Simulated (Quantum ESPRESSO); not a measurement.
Quantum ESPRESSO run on RuAl (P1, 2 atoms in the cell): self-consistent single point.

Level of theory: PBE, SSSP 1.1.2 efficiency (PBE) pseudopotentials (plane waves; Quantum ESPRESSO 7.5).

The change in words: atoms moved at random. Reference geometry:
```
CELL_PARAMETERS angstrom
      2.99150     0.00000     0.00000
      0.00000     2.99150     0.00000
      0.00000     0.00000     2.99150
ATOMIC_POSITIONS crystal
  Al 0.50000 0.50000 0.50000
  Ru 0.00000 0.00000 0.00000
```

Reference input (self-consistent single point, DFT, PBE, plane waves, SSSP 1.1.2 efficiency (PBE) pseudopotentials): ecutwfc = 60 Ry; ecutrho = 480 Ry; occupations = smearing; smearing = gauss; degauss = 0.019992 Ry; potentials = {Al: Al.pbe-n-kjpaw_psl.1.0.0.UPF, Ru: Ru_ONCV_PBE-1.0.oncvpsp.upf}; K_POINTS = automatic 9 9 9 0 0 0; conv_thr = 1e-10 Ry. This run's input differs from it in these lines:

```diff
@@ -25,4 +25,4 @@
 ATOMIC_POSITIONS crystal
-Al    0.5000000000    0.5000000000    0.5000000000
-Ru    0.0000000000    0.0000000000    0.0000000000
+Al    0.4878360000    0.5109940000    0.4998930000
+Ru    0.0121640000   -0.0109940000    0.0001070000
 K_POINTS automatic
```

Log, with long lists cut:

```
     Self-consistent Calculation

     iteration #  1     ecut=    60.00 Ry     beta= 0.70

     Threshold (ethr) on eigenvalues was too large:
     Diagonalizing with lowered threshold

     total energy              =    -228.12193003 Ry
     estimated scf accuracy    <       0.05620899 Ry

     iteration #  2     ecut=    60.00 Ry     beta= 0.70

     total energy              =    -228.12419843 Ry
     estimated scf accuracy    <       0.07678640 Ry

     iteration #  3     ecut=    60.00 Ry     beta= 0.70

     total energy              =    -228.14053006 Ry
     estimated scf accuracy    <       0.00191655 Ry

   [... 4 blocks of this kind left out ...]

     iteration #  8     ecut=    60.00 Ry     beta= 0.70

     total energy              =    -228.14085198 Ry
     estimated scf accuracy    <          1.3E-09 Ry

     iteration #  9     ecut=    60.00 Ry     beta= 0.70
     End of self-consistent calculation

     Number of k-points >= 100: set verbosity='high' to print the bands.

     the Fermi energy is    16.2426 ev

!    total energy              =    -228.14085198 Ry
     estimated scf accuracy    <          5.6E-12 Ry
     smearing contrib. (-TS)   =      -0.00465487 Ry
     internal energy E=F+TS    =    -228.13619711 Ry

     convergence has been achieved in   9 iterations

     Forces acting on atoms (cartesian axes, Ry/au):

     atom    1 type  1   force =     0.02221889   -0.02014391    0.00019883
     atom    2 type  2   force =    -0.02221889    0.02014391   -0.00019883

     Total force =     0.042415     Total SCF correction =     0.000005

          total   stress  (Ry/bohr**3)                   (kbar)     P=       32.05
   0.00020619  -0.00005068   0.00000050           30.33       -7.46        0.07
  -0.00005068   0.00021155  -0.00000045           -7.46       31.12       -0.07
   0.00000050  -0.00000045   0.00023588            0.07       -0.07       34.70

   JOB DONE.
```

The run converged in 9 iterations. Against the reference run the free energy goes up by 18.8 meV/atom, the pressure goes from 2.47 to 3.21 GPa and the largest force goes from 0.000 to 0.771 eV/Å.

The starting cell has typed, rounded lattice constants, without a prior relaxation at this level. Its lattice was rescaled by a random factor within 2.5 % of one. For this run, on top of that: atoms moved at random. Spin polarisation is off. With a pressure of about 3 GPa the cell is away from its equilibrium volume at this level.

Cost on one core of a shared machine: roughly 60 s.
